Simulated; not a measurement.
The parent structure is Sb2Te3 in the Bi2Te3 type structure (space group R-3m, No. 166).

```xyz
5
Lattice="2.1381 1.2344 9.9416 -2.1381 1.2344 9.9416 0.0000 -2.4688 9.9416" Properties=species:S:1:pos:R:3 pbc="T T T"
Sb     0.0000     0.0000    11.9018
Sb     0.0000     0.0000    17.9230
Te     0.0000     0.0000     0.0000
Te     0.0000     0.0000     6.2682
Te     0.0000     0.0000    23.5567
```

Cartesian axes are those of the cell as printed.

All numbers come from Kohn–Sham DFT with the PBE-D3(BJ) functional, run with PAW and 420 eV plane waves, scalar-relativistic without spin-orbit coupling.

Modification: the cell is stretched by 0.23 % along y with no lateral relaxation, atoms relaxed at fixed cell.

Task: Predict the new stress.

Result: The stress (xx, yy, zz, yz, xz, xy; compression positive) comes out as (-0.05, -0.19, -0.06, -0.04, 0.00, 0.00) GPa.

Task: How does this affect the energy relative to the base?

Result: The energy hardly moves.

The cells carry an imposed strain or load. Stability against distortions was not tested.
